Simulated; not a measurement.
## CsSnBr3 (Pm-3m, No. 221; start mp-27214): lattice parameter a by level of theory

No measured value is used here.

```
level (code)          value (Å)
-------------------  ----------
LDA              5.662
PBE         (withheld)
PBEsol           5.762
PBE-D3(BJ)       5.813
PBE-D4           5.816
```

### Question
Fill in the missing entries.

### Answer

- PBE, value (Å): 5.893

LDA, PBE, PBEsol, PBE-D3(BJ), PBE-D4: the relaxation could not lower the start's symmetry, so the cell can be a saddle point above a distorted one. PBE-D4: an interatomic distance in the relaxed cell lies near a switch of the dispersion term, which can shift the lattice parameter. The program's density-functional and Hartree–Fock values are scalar-relativistic unless marked +SOC, with PAW data made under PBE.

A start named mp-… is a Materials Project structure, which can be a computed phase never made.
